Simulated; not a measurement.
Unnamed-code run on Fe2Ge (P6mm, 3 atoms in the cell): self-consistent single point.

Method of the run: PBEsol, default PAW files made with PBE (plane waves; the unnamed code).

```
CELL_PARAMETERS angstrom
      4.17612     0.00000     0.00000
     -2.08806     3.61663     0.00000
      0.00000     0.00000     2.63435
ATOMIC_POSITIONS crystal
  Fe 0.66667 0.33333 0.50000
  Fe 0.33333 0.66667 0.50000
  Ge 0.00000 0.00000 0.01898
```
Moments meant for the start (each program seeds them in its own way; μB, in the order of the atoms Fe Fe Ge): 4.0 4.0 0.0.

Reference input (self-consistent single point, DFT, PBEsol, plane waves, default PAW files made with PBE): basis.ecutwfc = 30.9 Ry; kpoints.mp_grid.grid = 9 9 12; hamiltonian.xc = pbesol; hamiltonian.pseudopotentials = {kind: paw} (the program's default PAW files); magnetization.spin_polarized = true; scf.occupations.method = fermi_dirac; scf.occupations.width = 0.0073 Ry. This run's input differs from it in these lines:

Unnamed-code input:
```diff
@@ -13,3 +13,3 @@
 kpoints:
-  mp_grid: { grid: [9, 9, 12] }
+  mp_grid: { grid: [15, 15, 20] }
 hamiltonian:
@@ -20,3 +20,3 @@
 scf:
-  occupations: { method: fermi_dirac, width: 0.0073 Ry }
+  occupations: { method: gaussian, width: 0.0015 Ry }
 output:
```

Output (repeated stretches shortened):

```
SCF iter   1: F=—  HF=-13149.521657 eV  |F-HF|=—  |Δ(HF+E_count)|=         —  Δρ=1.09e-1 (↑1.09e-1 ↓7.46e-2)  dr2=8.77e-1  dr2_m=2.84e0  M=5.496 μB ∫|m|=5.560 μB  β_m=0.30  ethr=1.90e-3  ⟨swp⟩=1.1  Hψ=95301  notcnv=0
Mixer restart at iter 1: flushing history
all-band conjugate gradients solve this SCF's bands
preconditioner: auto → none
   [... lines left out ...]
SCF iter   9: F=—  HF=-13150.465823 eV  |F-HF|=—  |Δ(HF+E_count)|=   1.22e-7  Δρ=1.09e-5 (↑4.46e-6 ↓1.09e-5)  dr2=1.89e-8  dr2_m=1.89e-8  M=5.022 μB ∫|m|=5.130 μB  β_m=0.76  ethr=1.20e-9  ⟨swp⟩=2.0  Hψ=33110  notcnv=0  defer=1518
SCF iter  10: F=-13150.465823 eV  HF=-13150.465823 eV  |F-HF|=1.28e-8  |Δ(HF+E_count)|=  4.37e-11  Δρ=4.07e-6 (↑2.25e-6 ↓4.07e-6)  dr2=1.45e-8  dr2_m=6.46e-10  M=5.022 μB ∫|m|=5.130 μB  ethr=4.10e-11  ⟨swp⟩=6.9  Hψ=77861  notcnv=0
SCF 1 converged in 10 iterations: F = -13150.465823 eV  dr2 = 1.45e-8
Magnetization: 5.0219 μB (25.5109 up, 20.4891 down)
Absolute magnetization: 5.1236 μB (∫|ρ↑−ρ↓|, with the PAW one-centre terms)
Spin contamination: 0.0867 ħ² per cell (⟨S²⟩ above its minimum at these occupations)
Per-site moments (μB) at R_I (Å): [(2.444365827710681, 0.9945722703506923), (2.4443658277106826, 0.9945722703506923), (0.00517327576213464, 1.0866689625000001)]
Free energy (F): -13150.465823 eV
Internal energy: -13150.465278 eV  (E = F + TS)
E sigma→0 (E₀):  -13150.465551 eV
Entropy (-TS):   -0.000546 eV (-0.182 meV/atom)
Fermi energy:    16.402552 eV
--- Forces (eV/Å), atoms counted from 1 ---
  atom   1  Fe    -0.00000000    -0.00000000     0.02002736
  atom   2  Fe     0.00000000     0.00000000     0.02002736
  atom   3  Ge     0.00000000     0.00000000    -0.04005765
--- Stress (GPa, compression-positive) ---
       -8.669874       0.000000       0.000000
        0.000000      -8.669874      -0.000000
        0.000000       0.000000      -7.766562
  P = ⅓ Tr σ = -8.3688 GPa (-83.688 kbar)
  The stress holds the Pulay correction. Without it, at fixed plane waves, as pw.x and ABINIT print it: P = -8.4374 GPa
```

The run converged in 10 iterations. Against the reference run the free energy goes up by 14.1 meV/atom, the pressure goes from -8.80 to -8.37 GPa, the largest force stays at 0.040 eV/Å and the size of the net moment hardly changes (1.65 to 1.67 μB/atom).

The starting cell comes from a database of computed structures (which also holds hypothetical and non-ambient phases and stackings), without a prior relaxation at this level. Its lattice was rescaled by up to half a per cent. One atom was moved a little off its site on purpose. The magnetic order is the one reached from the typed start; others were not searched systematically. With a pressure of about -8 GPa the cell is away from its equilibrium volume at this level. The unnamed code's pressure includes its estimate of the finite-basis (Pulay) stress.

Cost on one core of a shared machine: roughly 2 min.
